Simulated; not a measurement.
TaZn2N3 (space group Cmc2_1, No. 36; a cell from a computed database, its experimental status unchecked)

```yaml
crystal:
  lattice:
    - [4.87038, -2.85300, 0.00000]
    - [4.87038, 2.85300, 0.00000]
    - [0.00000, 0.00000, 5.36670]
  atoms:
    - { symbol: Ta, position: [0.33053, 0.66947, 0.48758] }
    - { symbol: Ta, position: [0.66947, 0.33053, 0.98758] }
    - { symbol: Zn, position: [0.00997, 0.33384, 0.49802] }
    - { symbol: Zn, position: [0.99003, 0.66616, 0.99802] }
    - { symbol: Zn, position: [0.66616, 0.99003, 0.49802] }
    - { symbol: Zn, position: [0.33384, 0.00997, 0.99802] }
    - { symbol: N, position: [0.99131, 0.32919, 0.87405] }
    - { symbol: N, position: [0.00869, 0.67081, 0.37405] }
    - { symbol: N, position: [0.67081, 0.00869, 0.87405] }
    - { symbol: N, position: [0.32919, 0.99131, 0.37405] }
    - { symbol: N, position: [0.34422, 0.65578, 0.85627] }
    - { symbol: N, position: [0.65578, 0.34422, 0.35627] }
```

Level of theory: PBEsol (plane waves to 420 eV, PAW, spin-orbit coupling left out). Γ-centred 6×6×5 mesh, Fermi–Dirac width 0.05 eV.

| Item | Result |
|---|---|
| Volume per atom | 12.43 Å³ |
| Density | 7.88 g/cm³ |
| Band gap | 2.23 eV, indirect, F₀ → Y |
| Lowest conduction-band minima above the VBM | Y (1/2, 1/2, 0) 2.23 eV; Γ 2.43 eV; S (1/2, 0, 0) 2.52 eV |
| Total energy | -2917.859 eV/atom (σ→0; compares only within this code and set-up) |

Spin-orbit coupling, missing from the scalar runs, can matter with Ta. Whether these cells are dynamically stable was not tested.

The program is a quantum-chemistry and plane-wave code.
